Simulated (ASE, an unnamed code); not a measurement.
A thermal frame of Li3OCl (antiperovskite; a metastable compound), cell Li24Cl8O8, started from the crystal [in the CHGNet run: it stayed crystalline; mean temperature 308 K (target 300 K); density 1.93 g/cm³, volume +4 % from the start crystal's], from MD with the machine-learned potential CHGNet 0.3.0 in ASE at 300 K. Calculation: HSE06 (plane waves, PAW; the unnamed code).

```
Property                                          Result
-----------------  -------------------------------------
plane-wave cutoff                                 420 eV
k-points                                          Γ only
Fermi-Dirac width                               0.026 eV
spin               not polarised; no spin-orbit coupling
```

A check of the k-sampling: on the last frame of the same run a denser mesh moved the PBE forces by 0.026 eV/Å rms, the static pressure by -0.69 GPa and the free energy by -23 meV/atom. Warnings of the run: stress exchange threshold loose, stress scf threshold loose. CHGNet's forces on these frames are only 0.80 times the DFT ones, so the atoms are displaced more than DFT's own dynamics would at this temperature.

```xyz
40
Lattice="7.9253 0.0000 0.0000 0.0000 7.9253 0.0000 0.0000 0.0000 7.9253" Properties=species:S:1:pos:R:3 pbc="T T T"
O      1.4741     1.6797     1.9078
Cl    -0.4559    -0.3755    -0.1695
Li     1.6596     1.8658     0.0866
Li     1.2328    -0.1900     1.9950
Li    -0.2956     1.9023     1.8661
O      1.6910     1.8859     5.8631
Cl    -0.0783    -0.2844     3.9163
Li     1.9370     1.8649     3.8679
Li     1.6903     0.0091     5.8394
Li    -0.2569     2.0703     6.1624
O      1.8561     5.9817     1.8784
Cl    -0.1379     3.7461     0.0581
Li     1.8896     5.5794    -0.1527
Li     1.7532     4.0266     2.0490
Li    -0.0607     5.4847     1.9458
O      1.8839     5.7323     5.8765
Cl    -0.2527     3.6721     3.9874
Li     2.1265     6.1106     3.7643
Li     1.5533     3.8354     5.5405
Li    -0.1428     5.9004     5.5301
O      5.6392     1.6421     1.9440
Cl     3.3790    -0.0858    -0.1631
Li     5.4265     1.8020     0.1169
Li     6.0625    -0.1798     1.7679
Li     3.6406     1.4388     1.8358
O      5.5966     1.8376     5.9745
Cl     3.6114     0.1617     3.8169
Li     5.6307     1.7144     4.0637
Li     5.3880    -0.0679     5.8171
Li     3.5411     1.8120     5.8757
O      5.7186     5.6636     1.8248
Cl     3.6794     3.6634    -0.0042
Li     5.6790     5.4510    -0.2933
Li     5.5743     3.7931     1.6596
Li     3.7654     6.0904     1.5638
O      5.6342     5.8348     5.6657
Cl     3.7678     3.9429     3.7794
Li     5.5758     5.6907     3.7022
Li     5.6456     3.7780     5.7755
Li     3.8078     5.6043     5.7576
```

Question: Give the forces on atoms 4, 7, 19, 20, 21, 22, 25, 26, 28, 29, 30, 31, 33, 35, 36, 40 (eV/Å).

Answer: 
| atom | Fx Fy Fz |
|---|---|
| Li4 | 0.396 0.264 -0.456 |
| Cl7 | -0.333 -0.104 0.008 |
| Li19 | 0.427 0.096 0.348 |
| Li20 | -0.147 0.107 0.330 |
| O21 | 0.230 0.560 -0.181 |
| Cl22 | 0.629 0.095 -0.013 |
| Li25 | -0.100 0.125 0.133 |
| O26 | 0.013 0.323 -0.185 |
| Li28 | 0.100 0.174 -0.635 |
| Li29 | 0.477 -0.437 0.397 |
| Li30 | 0.370 0.219 0.360 |
| O31 | -0.120 0.430 -0.356 |
| Li33 | 0.515 0.867 0.267 |
| Li35 | 0.093 -0.112 0.291 |
| O36 | -0.066 -0.727 0.524 |
| Li40 | -0.626 0.150 -0.024 |
